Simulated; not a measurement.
A 33-atom cell of H interstitial in fcc Pt, charge 0, off equilibrium (a step of a relaxation). Level of theory: PBE, PAW (plane waves to 420 eV). 6×6×6 shifted k-points, no spin polarisation. The relaxation began from host sites. No random moves were made, so the site's symmetry is held. Other starts of this defect can end lower.

```
33
Lattice="7.940 0.000 0.000 0.000 7.940 0.000 0.000 0.000 7.940" Properties=species:S:1:pos:R:3 pbc="T T T"
Pt     0.000     0.000     0.000
Pt     0.000     1.985     1.985
Pt     1.985     0.000     1.985
Pt     1.985     1.985     0.000
Pt     0.000     0.000     3.970
Pt     0.000     1.985     5.955
Pt     1.985     0.000     5.955
Pt     1.985     1.985     3.970
Pt     0.000     3.970     0.000
Pt     0.000     5.955     1.985
Pt     1.985     3.970     1.985
Pt     1.985     5.955     0.000
Pt     0.000     3.970     3.970
Pt     0.000     5.955     5.955
Pt     1.985     3.970     5.955
Pt     1.985     5.955     3.970
Pt     3.970     0.000     0.000
Pt     3.970     1.985     1.985
Pt     5.955     0.000     1.985
Pt     5.955     1.985     0.000
Pt     3.970     0.000     3.970
Pt     3.970     1.985     5.955
Pt     5.955     0.000     5.955
Pt     5.955     1.985     3.970
Pt     3.970     3.970     0.000
Pt     3.970     5.955     1.985
Pt     5.955     3.970     1.985
Pt     5.955     5.955     0.000
Pt     3.970     3.970     3.970
Pt     3.970     5.955     5.955
Pt     5.955     3.970     5.955
Pt     5.955     5.955     3.970
H      0.993     0.993     2.978
```

Problem. Which atoms (counted from 1) feel the largest forces, and how much energy is released by the end of this relaxation?

Solution. 
```json
[
 {"atom": "Pt2", "Fx": "-1.19", "Fy": "1.19", "Fz": "-1.19", "size (eV/Å)": "2.07"},
 {"atom": "Pt3", "Fx": "1.19", "Fy": "-1.19", "Fz": "-1.19", "size (eV/Å)": "2.07"},
 {"atom": "Pt8", "Fx": "1.19", "Fy": "1.19", "Fz": "1.19", "size (eV/Å)": "2.07"},
 {"atom": "Pt5", "Fx": "-1.19", "Fy": "-1.19", "Fz": "1.19", "size (eV/Å)": "2.07"}
]
```
Relaxation lowers the energy by 0.37 eV.
